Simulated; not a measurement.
A computed series for BaS: response to strain

Base system: BaS in the rock salt structure (space group Fm-3m, No. 225; a = 6.3315 Å). Axes: x, y, z lie along the cube axes.

Strains are applied to the cell and any free atomic positions relax; under biaxial strain the out-of-plane vector relaxes too.

Computed with an electronic-structure code, PBEsol, PAW, cutoff 420 eV, no SOC.

Notes on the quantities. energy relative to the base: free energy F; pressure: mean of the normal stresses, compression positive.

| change | energy relative to the base | pressure | ratio −ε⊥/ε∥ |
|---|---|---|---|
| base | 0 meV/atom | 0.01 GPa | – |
| biaxial strain −2.50 %, plane normal [001], relaxed out of plane | ___ | 2.31 GPa | 0.35 |
| biaxial strain −2.00 %, plane normal [001], relaxed out of plane | +10 meV/atom | 1.78 GPa | 0.35 |
| biaxial strain −1.00 %, plane normal [001], relaxed out of plane | +2.4 meV/atom | 0.83 GPa | 0.35 |
| biaxial strain +0.50 %, plane normal [001], relaxed out of plane | +0.5 meV/atom | -0.37 GPa | – |
| biaxial strain +1.00 %, plane normal [001], relaxed out of plane | +2.2 meV/atom | -0.72 GPa | 0.32 |
| biaxial strain +1.50 %, plane normal [001], relaxed out of plane | +4.8 meV/atom | -1.04 GPa | 0.32 |
| biaxial strain +2.00 %, plane normal [001], relaxed out of plane | +8.4 meV/atom | -1.34 GPa | 0.33 |
| biaxial strain +2.50 %, plane normal [001], relaxed out of plane | ___ | -1.62 GPa | 0.33 |
| biaxial strain +3.00 %, plane normal [001], relaxed out of plane | +18 meV/atom | -1.88 GPa | 0.32 |

Problem. Fill in the withheld entries from the trend.

Solution. 
- biaxial strain −2.50 %, plane normal [001], relaxed out of plane, energy relative to the base: +16 meV/atom
- biaxial strain +2.50 %, plane normal [001], relaxed out of plane, energy relative to the base: +13 meV/atom

No phonon test of stability was made.
